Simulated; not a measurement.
Pair distribution function (Cd-Te) of CdTe (zinc blende), cell Cd32Te32, started from the crystal [in the run: it stayed crystalline; mean temperature 511 K (target 490 K); density 5.40 g/cm³, volume +9 % from the start crystal's; Γ point only, which a denser mesh shifts by -0.1 GPa in pressure and 0.01 eV/Å in forces], from MD at 511 K. Level of theory: PBE, large-core Te (plane waves, PAW). Volume per atom 36.91 Å³, mean pressure 0.0 GPa.

(r (Å), g(r)): (1.86, 0.00); (1.90, 0.00); (1.94, 0.00); (1.98, 0.00); (2.02, 0.00); (2.06, 0.00); (2.10, 0.00); (2.14, 0.00); (2.18, 0.00); (2.22, 0.00); (2.26, 0.00); (2.30, 0.00); (2.34, 0.00); (2.38, 0.00); (2.42, 0.00); (2.46, 0.00); (2.50, 0.01); (2.54, 0.01); (2.58, 0.09); (2.62, 0.42); (2.66, 1.33); (2.70, 3.04); (2.74, 5.26); (2.78, 7.16); (2.82, 8.47); (2.86, 8.76); (2.90, 8.65); (2.94, 7.11); (2.98, 6.08); (3.02, 4.63); (3.06, 3.13); (3.10, 2.21); (3.14, 1.42); (3.18, 0.90); (3.22, 0.53); (3.26, 0.32); (3.30, 0.19); (3.34, 0.12); (3.38, 0.06); (3.42, 0.05); (3.46, 0.03); (3.50, 0.02); (3.54, 0.02); (3.58, 0.01); (3.62, 0.01); (3.66, 0.00); (3.70, 0.00); (3.74, 0.00); (3.78, 0.00); (3.82, 0.00); (3.86, 0.00); (3.90, 0.00); (3.94, 0.00); (3.98, 0.00); (4.02, 0.00); (4.06, 0.00); (4.10, 0.00); (4.14, 0.00); (4.18, 0.00); (4.22, 0.00); (4.26, 0.00); (4.30, 0.00); (4.34, 0.00); (4.38, 0.00); (4.42, 0.00); (4.46, 0.00); (4.50, 0.00); (4.54, 0.00); (4.58, 0.01); (4.62, 0.01); (4.66, 0.04); (4.70, 0.05); (4.74, 0.07); (4.78, 0.09); (4.82, 0.17); (4.86, 0.23); (4.90, 0.33); (4.94, 0.36); (4.98, 0.54); (5.02, 0.68); (5.06, 0.82); (5.10, 1.08); (5.14, 1.36); (5.18, 1.58); (5.22, 1.92); (5.26, 2.38); (5.30, 2.48); (5.34, 2.81); (5.38, 3.03); (5.42, 3.00)

Q: State where the first shell ends and the number of neighbours in it.

A: g is nil from 3.66 to 4.54 Å, so any cut there serves; 4.0 Te round each Cd and 4.0 Cd round each Te in the shell, from n = 4πρ∫r²g(r)dr, with ρ the number density of the neighbouring species alone.
